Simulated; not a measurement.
The parent structure is K2Te in the anti-fluorite structure (space group Fm-3m, No. 225).

```
CELL_PARAMETERS angstrom
      0.00000     4.04545     4.04545
      4.04545     0.00000     4.04545
      4.04545     4.04545     0.00000
ATOMIC_POSITIONS crystal
  K  0.25000 0.25000 0.25000
  K  0.75000 0.75000 0.75000
  Te 0.00000 0.00000 0.00000
```

Cartesian axes are those of the cell as printed.

All numbers come from an electronic-structure code, PBEsol, PAW, cutoff 420 eV, spin-orbit coupling left out.

One thing is altered: every lattice vector is stretched by 1.00 %; the atoms relax in the strained cell.

Problem. Predict the stress tensor and what it implies for the stiffness.

Solution. Stress of the strained cell less that of the base (GPa, compression positive):
```
  -0.40    0.00    0.00
   0.00   -0.40    0.00
   0.00    0.00   -0.40
```

Then B = −ΔP/(ΔV/V₀) with ΔV/V₀ = 0.0303 gives secant stiffness values (nonlinear terms included at this strain): B ≈ 13 GPa.

Stability against distortions was not tested.
